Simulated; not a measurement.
Start from TiC in the rock salt structure (space group Fm-3m, No. 225; a = 4.3285 Å; relaxed with 0.1 eV smearing). Axes: x, y, z lie along the cube axes.

Calculations: r2SCAN/PAW, scalar-relativistic without spin-orbit coupling, earlier PAW set.

Strains are applied to the cell and any free atomic positions relax; under biaxial strain the out-of-plane vector relaxes too.

One change was made to it. Results:

The shortest interatomic distance shrinks by 0.027 Å, from 2.164 Å to 2.137 Å; the energy goes up by 6.0 meV/atom.

Question: Which change produced these results?
(A) biaxial strain −1.24 %, plane normal [001], relaxed out of plane
(B) tensor shear ε_xz = −1.91 %
(C) uniaxial strain ε_zz = −2.15 %

Answer: A, biaxial strain −1.24 %, plane normal [001], relaxed out of plane. For comparison, the energy relative to the base in the other runs: tensor shear ε_xz = −1.91 % gives +8.7 meV/atom; uniaxial strain ε_zz = −2.15 % gives +8.4 meV/atom.

Whether these cells are dynamically stable was not tested. All final runs are without spin polarisation.
